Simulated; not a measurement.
Subject: the energy of one form of HfO2 over another. The value is E(A) − E(B), in meV per atom.

A: HfO2 (fluorite, Fm-3m), 3 atoms in the cell, k-point mesh 12×12×12 on the run's own vectors.
```
CELL_PARAMETERS angstrom
      0.00000     2.54905     2.54905
      2.54905     0.00000     2.54905
      2.54905     2.54905     0.00000
ATOMIC_POSITIONS crystal
  Hf 0.00000 0.00000 0.00000
  O  0.75000 0.75000 0.75000
  O  0.25000 0.25000 0.25000
```

B: HfO2 (P4₂/nmc), 6 atoms in the cell, k-point mesh 10×10×8 on the run's own vectors.
HfO2 is modelled in the tetragonal space group P4₂/nmc, origin choice 1 (No. 137), Pearson symbol tP6. Conventional cell: a = b = 3.605 Å, c = 5.265 Å, α = β = γ = 90.00°. Hf on 2a is coordinated by 4 O at 2.070 Å and 4 O at 2.420 Å. O on 4d sees 2 Hf at 2.070 Å and 2 Hf at 2.420 Å (tetrahedral). (Neighbours: up to the widest gap in distance over summed covalent radii, below 1.35, at either atom; cation-cation and far metal-metal contacts left out.)

Computed with an electronic-structure code (plane waves, PAW), its PAW set soft_1, cutoff 420 eV. The structures are at rest with PBE; other levels are single points on them. HSE06 runs on coarser k-point meshes, mended by the PBE difference between the two meshes. Neutral cells; Fermi-Dirac smearing of at most 0.05 eV in the solids, energies taken to zero width. The lattices are those relaxed with PBE, so at other levels the solids can be strained, which adds to the spread. A dispersion term (D3(BJ), or D4 for r2SCAN) was computed beside these levels and is taken off wherever the name lacks it. Nuclei at rest; no vibrational terms. No structure search was made; lower ones may exist. The runs are scalar-relativistic, without spin-orbit coupling.

### Question
Estimate the value that PBE returns for this input.

### Answer
37 meV/atom for A less B, so HfO2 (P4₂/nmc) (B) lies lower.

### Question
How does the value move with the functional?

### Answer
| Level | value (meV/atom) | less PBE |
|---|---|---|
| HSE06 | 25 | -12 |

The levels span 12 meV/atom, from HSE06 (25) to PBE (37).

The program is a code for electronic structure.
